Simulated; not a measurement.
## (In,Cd)(Sb,Te): Cd3InSbTe3

A 16-atom cell of (In,Cd)(Sb,Te) started in the zinc blende structure, site fractions In 0.250, Cd 0.750, Sb 0.250, Te 0.750, short-range order -0.11 among the nearest mixed sites (0 is random, a negative value favours unlike neighbours), space group P1 at the end.

The mixing enthalpy is taken against the end members in the zinc blende type, relaxed in the same cell and mesh.

These are PBE (plane waves to 420 eV, PAW) values and carry that method's errors. Spin–orbit coupling is left out; with elements this heavy it can move edges by tenths of an eV. Its k-point mesh 4×4×4, Fermi–Dirac width 0.01 eV.

* **volume per atom**: 36.78 Å³
* **Cd–Te bonds (within 1.22 times the sum of covalent radii)**: 2.928 Å on average, from 2.829 to 3.017 (17)
* **Cd–Sb bonds (within 1.22 times the sum of covalent radii)**: 2.756 Å on average, from 2.731 to 2.792 (7)
* **In–Te bonds (within 1.22 times the sum of covalent radii)**: 2.925 Å on average, from 2.859 to 3.003 (7)
* **In–Sb bonds (within 1.22 times the sum of covalent radii)**: 2.798 Å on average, from 2.798 to 2.798 (1)
* **mixing enthalpy per site of the first mixed sublattice**: 134 meV
* **departure of the mean lattice parameter from Vegard's line**: +0.4 %
* **PBE gap over the mesh and listed points off it**: 0.06 eV

```
CELL_PARAMETERS angstrom
      0.02777     6.62893     6.65242
      6.66827     0.00531     6.67488
      6.66847     6.65158     0.00512
ATOMIC_POSITIONS crystal
  Cd 0.99271 0.00999 0.99648
  Cd 0.97832 0.01113 0.51010
  In 0.99722 0.49563 0.00224
  In 0.96899 0.50105 0.51811
  Cd 0.51774 0.00711 0.97863
  Cd 0.51469 0.99983 0.50053
  Cd 0.52107 0.49252 0.98363
  Cd 0.52017 0.47991 0.50777
  Te 0.13104 0.12074 0.12674
  Te 0.13056 0.12593 0.62115
  Te 0.12717 0.62173 0.12856
  Te 0.12817 0.62236 0.62294
  Te 0.62317 0.12297 0.12848
  Sb 0.62155 0.12528 0.62319
  Te 0.62364 0.62521 0.12714
  Sb 0.60381 0.63862 0.62430
```
